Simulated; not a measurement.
Base system: Nb in the bcc (W type) structure (space group Im-3m, No. 229; a = 3.311 Å; relaxed with 0.1 eV smearing). Axes: x, y, z lie along the cube axes.

Calculations: Kohn–Sham DFT with the PBE functional, run with PAW and 420 eV plane waves, no spin-orbit coupling.

Strains are applied to the cell and any free atomic positions relax; under biaxial strain the out-of-plane vector relaxes too.

One change was made to it. Results:

```csv
quantity,base,after
"pressure (mean of the normal stresses, compression positive)",0.0 GPa,2.5 GPa
volume per atom,18.16 Å³,17.90 Å³
```

Problem. Which of these changes matches the shifts?
A. biaxial strain +1.00 %, plane normal [001], relaxed out of plane
B. biaxial strain −1.00 %, plane normal [001], relaxed out of plane
C. biaxial strain −3.00 %, plane normal [001], relaxed out of plane
D. biaxial strain −2.00 %, plane normal [001], relaxed out of plane
E. biaxial strain −1.50 %, plane normal [001], relaxed out of plane

Solution. E, biaxial strain −1.50 %, plane normal [001], relaxed out of plane. For comparison, the pressure in the other runs: biaxial strain −2.00 %, plane normal [001], relaxed out of plane gives 3.4 GPa; biaxial strain −3.00 %, plane normal [001], relaxed out of plane gives 5.4 GPa; biaxial strain −1.00 %, plane normal [001], relaxed out of plane gives 1.6 GPa; biaxial strain +1.00 %, plane normal [001], relaxed out of plane gives -1.4 GPa.

Stability against distortions was not tested. The final runs are not spin-polarised.
